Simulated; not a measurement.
Defect: K vacancy in K2GeF6 (P6_3mc), charge state -1. Calculation: PBE, PAW (plane waves to 420 eV).

Cell of 72 host sites held at the relaxed PBE lattice; the Γ point alone; Fermi-Dirac width 0.01 eV, spin-restricted; finite-size errors left in. No zero-point or tunnelling terms. The charge state is imposed; whether it is stable for some Fermi level was not computed. Forms of the defect that were not tried may lie lower. The start lies 0.094 eV above the lowest site run (PBE).

Barriers: single points on a 2×2×2 k-point mesh shifted by half a step along c at the bands' geometries.

Relaxed starting cell (atoms counted from 1):

```yaml
crystal:
  lattice:
    - [11.73506, 0.00000, 0.00000]
    - [-5.86753, 10.16286, 0.00000]
    - [0.00000, 0.00000, 9.59609]
  atoms:
    - { symbol: K, position: [0.00525, 0.50305, 0.09459] }
    - { symbol: K, position: [0.49769, 0.99542, 0.09481] }
    - { symbol: K, position: [0.49774, 0.50297, 0.09481] }
    - { symbol: K, position: [0.00034, 0.00022, 0.58953] }
    - { symbol: K, position: [0.00274, 0.50152, 0.59553] }
    - { symbol: K, position: [0.49923, 0.99836, 0.59556] }
    - { symbol: K, position: [0.49893, 0.50149, 0.59547] }
    - { symbol: K, position: [0.32597, 0.16329, 0.35806] }
    - { symbol: K, position: [0.33358, 0.66708, 0.38386] }
    - { symbol: K, position: [0.83738, 0.16325, 0.35830] }
    - { symbol: K, position: [0.83728, 0.67457, 0.35796] }
    - { symbol: K, position: [0.15711, 0.31408, 0.88527] }
    - { symbol: K, position: [0.15679, 0.84386, 0.88531] }
    - { symbol: K, position: [0.66683, 0.33363, 0.86990] }
    - { symbol: K, position: [0.68749, 0.84411, 0.88531] }
    - { symbol: Ge, position: [0.33700, 0.16886, 0.74910] }
    - { symbol: Ge, position: [0.33379, 0.66726, 0.77093] }
    - { symbol: Ge, position: [0.83198, 0.16896, 0.74911] }
    - { symbol: Ge, position: [0.83176, 0.66338, 0.74827] }
    - { symbol: Ge, position: [0.17063, 0.34125, 0.26255] }
    - { symbol: Ge, position: [0.17074, 0.82998, 0.26243] }
    - { symbol: Ge, position: [0.66696, 0.33376, 0.25275] }
    - { symbol: Ge, position: [0.65924, 0.82994, 0.26256] }
    - { symbol: F, position: [0.26604, 0.24379, 0.63661] }
    - { symbol: F, position: [0.26145, 0.74167, 0.65894] }
    - { symbol: F, position: [0.75768, 0.24253, 0.64029] }
    - { symbol: F, position: [0.75687, 0.73323, 0.63422] }
    - { symbol: F, position: [0.02630, 0.27603, 0.14874] }
    - { symbol: F, position: [0.02638, 0.75119, 0.14858] }
    - { symbol: F, position: [0.52059, 0.26069, 0.14034] }
    - { symbol: F, position: [0.50926, 0.75507, 0.15638] }
    - { symbol: F, position: [0.26502, 0.02344, 0.63585] }
    - { symbol: F, position: [0.26063, 0.52181, 0.65703] }
    - { symbol: F, position: [0.75823, 0.02318, 0.63642] }
    - { symbol: F, position: [0.75684, 0.51364, 0.64236] }
    - { symbol: F, position: [0.24928, 0.27575, 0.14843] }
    - { symbol: F, position: [0.24572, 0.75510, 0.15606] }
    - { symbol: F, position: [0.73977, 0.26052, 0.13991] }
    - { symbol: F, position: [0.72476, 0.75131, 0.14842] }
    - { symbol: F, position: [0.48506, 0.24254, 0.64059] }
    - { symbol: F, position: [0.48058, 0.74074, 0.65903] }
    - { symbol: F, position: [0.97771, 0.24330, 0.63639] }
    - { symbol: F, position: [0.97650, 0.73311, 0.63419] }
    - { symbol: F, position: [0.24572, 0.49134, 0.15650] }
    - { symbol: F, position: [0.24944, 0.97430, 0.14854] }
    - { symbol: F, position: [0.73994, 0.47984, 0.13991] }
    - { symbol: F, position: [0.72470, 0.97434, 0.14883] }
    - { symbol: F, position: [0.09514, 0.41429, 0.37179] }
    - { symbol: F, position: [0.09561, 0.90502, 0.36590] }
    - { symbol: F, position: [0.59215, 0.40909, 0.35772] }
    - { symbol: F, position: [0.58625, 0.90551, 0.37182] }
    - { symbol: F, position: [0.18681, 0.09396, 0.85173] }
    - { symbol: F, position: [0.18307, 0.59167, 0.87495] }
    - { symbol: F, position: [0.68249, 0.09320, 0.85672] }
    - { symbol: F, position: [0.68330, 0.59145, 0.85731] }
    - { symbol: F, position: [0.09547, 0.19091, 0.36580] }
    - { symbol: F, position: [0.09529, 0.68120, 0.37131] }
    - { symbol: F, position: [0.59193, 0.18359, 0.35766] }
    - { symbol: F, position: [0.58609, 0.68104, 0.37128] }
    - { symbol: F, position: [0.41027, 0.09253, 0.85656] }
    - { symbol: F, position: [0.40788, 0.59070, 0.87505] }
    - { symbol: F, position: [0.90724, 0.09424, 0.85209] }
    - { symbol: F, position: [0.90824, 0.59136, 0.85726] }
    - { symbol: F, position: [0.31944, 0.41406, 0.37144] }
    - { symbol: F, position: [0.31952, 0.90572, 0.37137] }
    - { symbol: F, position: [0.81733, 0.40888, 0.35734] }
    - { symbol: F, position: [0.80949, 0.90492, 0.36590] }
    - { symbol: F, position: [0.41125, 0.31802, 0.85719] }
    - { symbol: F, position: [0.40896, 0.81670, 0.87681] }
    - { symbol: F, position: [0.90726, 0.31850, 0.85666] }
    - { symbol: F, position: [0.90780, 0.81531, 0.84831] }
```
Cell charge -1.

End state 1 differs by these moves (Å; atoms that move under 0.15 Å are left out):

```json
[
 {"atom": "1", "element": "K", "Δx": "-0.05", "Δy": "0.22", "Δz": "-0.20"},
 {"atom": "2", "element": "K", "Δx": "-0.22", "Δy": "-0.08", "Δz": "-0.20"},
 {"atom": "4", "element": "K", "Δx": "0.09", "Δy": "-0.06", "Δz": "0.11"},
 {"atom": "8", "element": "K", "Δx": "0.06", "Δy": "0.06", "Δz": "0.13"},
 {"atom": "11", "element": "K", "Δx": "-0.03", "Δy": "-0.09", "Δz": "0.13"},
 {"atom": "12", "element": "K", "Δx": "-0.01", "Δy": "0.19", "Δz": "-0.17"},
 {"atom": "13", "element": "K", "Δx": "-2.54", "Δy": "1.46", "Δz": "1.81"},
 {"atom": "15", "element": "K", "Δx": "-0.18", "Δy": "-0.11", "Δz": "-0.17"},
 {"atom": "17", "element": "Ge", "Δx": "0.04", "Δy": "-0.03", "Δz": "-0.17"},
 {"atom": "25", "element": "F", "Δx": "0.09", "Δy": "-0.07", "Δz": "-0.23"},
 {"atom": "28", "element": "F", "Δx": "0.02", "Δy": "-0.16", "Δz": "-0.07"},
 {"atom": "29", "element": "F", "Δx": "-0.14", "Δy": "0.08", "Δz": "0.10"},
 {"atom": "31", "element": "F", "Δx": "0.10", "Δy": "0.06", "Δz": "-0.15"},
 {"atom": "33", "element": "F", "Δx": "0.08", "Δy": "-0.06", "Δz": "-0.14"},
 {"atom": "36", "element": "F", "Δx": "-0.02", "Δy": "-0.16", "Δz": "-0.08"},
 {"atom": "39", "element": "F", "Δx": "0.12", "Δy": "0.09", "Δz": "-0.08"},
 {"atom": "41", "element": "F", "Δx": "0.07", "Δy": "-0.06", "Δz": "-0.16"},
 {"atom": "44", "element": "F", "Δx": "0.00", "Δy": "-0.12", "Δz": "-0.16"},
 {"atom": "45", "element": "F", "Δx": "-0.14", "Δy": "0.07", "Δz": "0.10"},
 {"atom": "47", "element": "F", "Δx": "0.14", "Δy": "0.06", "Δz": "-0.06"},
 {"atom": "53", "element": "F", "Δx": "0.06", "Δy": "-0.06", "Δz": "-0.18"},
 {"atom": "59", "element": "F", "Δx": "0.05", "Δy": "0.01", "Δz": "-0.14"},
 {"atom": "64", "element": "F", "Δx": "0.01", "Δy": "-0.05", "Δz": "-0.14"},
 {"atom": "69", "element": "F", "Δx": "0.07", "Δy": "-0.02", "Δz": "-0.19"}
]
```

Q: Estimate the forward and backward barriers to end state 1 that PBE, PAW returns for this input.

A: forward 0.27 eV, backward 0.36 eV; at the saddle point atom 13 has neighbours 2 F at 2.55, 2 F at 2.59, 2 F at 3.03 Å. The saddle point's order was not checked, and it lies on a symmetry element of the cell, where a band can be held.

End state 2 differs by these moves (Å; atoms that move under 0.15 Å are left out):

| atom | element | Δx | Δy | Δz |
|---|---|---|---|---|
| 1 | K | -0.05 | -0.14 | 0.12 |
| 2 | K | 0.11 | 0.11 | 0.12 |
| 4 | K | -0.22 | 0.13 | -0.09 |
| 5 | K | -0.02 | -0.26 | -0.15 |
| 6 | K | 0.22 | 0.15 | -0.15 |
| 8 | K | 0.07 | 0.04 | 0.15 |
| 10 | K | 2.76 | -1.59 | -2.41 |
| 11 | K | 0.00 | -0.07 | 0.16 |
| 12 | K | 0.02 | 0.22 | -0.07 |
| 13 | K | 0.18 | -0.10 | -0.14 |
| 15 | K | -0.18 | -0.13 | -0.07 |
| 18 | Ge | 0.03 | -0.02 | 0.24 |
| 26 | F | 0.03 | -0.02 | 0.24 |
| 28 | F | 0.11 | -0.10 | -0.06 |
| 29 | F | -0.12 | 0.10 | -0.02 |
| 34 | F | 0.04 | -0.04 | 0.28 |
| 42 | F | 0.06 | -0.02 | 0.28 |
| 43 | F | 0.00 | 0.08 | 0.13 |
| 45 | F | -0.15 | 0.07 | -0.01 |
| 47 | F | 0.15 | -0.05 | -0.07 |
| 54 | F | 0.02 | -0.01 | 0.23 |
| 62 | F | 0.03 | -0.01 | 0.27 |
| 70 | F | 0.02 | -0.01 | 0.22 |
| 71 | F | -0.02 | 0.01 | 0.17 |

Q: Predict the forward and backward barriers to end state 2 from PBE, PAW.

A: forward 0.59 eV, backward 0.68 eV; at the saddle point atom 10 has neighbours 2 F at 2.39, 2 F at 2.60, F at 2.67, F at 2.91 Å. The saddle point's order was not checked.
